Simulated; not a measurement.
Consider SrTe in the rock salt structure (space group Fm-3m, No. 225; a = 6.7190 Å). Axes: x, y, z lie along the cube axes.

Method: PBE (PAW; 420 eV plane waves; no spin-orbit coupling).

Strains are applied to the cell and any free atomic positions relax.

One change was made to it. Results:

The band gap decreases by 0.108 eV (1.78 eV → 1.68 eV); the energy rises by 2.8 meV/atom.

**Question.** Name the change that was made.
A) tensor shear ε_xy = +1.14 %
B) tensor shear ε_xy = +0.86 %
C) tensor shear ε_xy = +2.00 %
D) tensor shear ε_xy = +0.29 %
E) tensor shear ε_xy = +0.57 %

**Answer.** C, tensor shear ε_xy = +2.00 %. For comparison, the band gap in the other runs: tensor shear ε_xy = +0.57 % gives 1.76 eV; tensor shear ε_xy = +0.86 % gives 1.74 eV; tensor shear ε_xy = +1.14 % gives 1.73 eV; tensor shear ε_xy = +0.29 % gives 1.77 eV.

Spin-orbit coupling, missing from the scalar runs, can matter with Te. Whether these cells are dynamically stable was not tested.
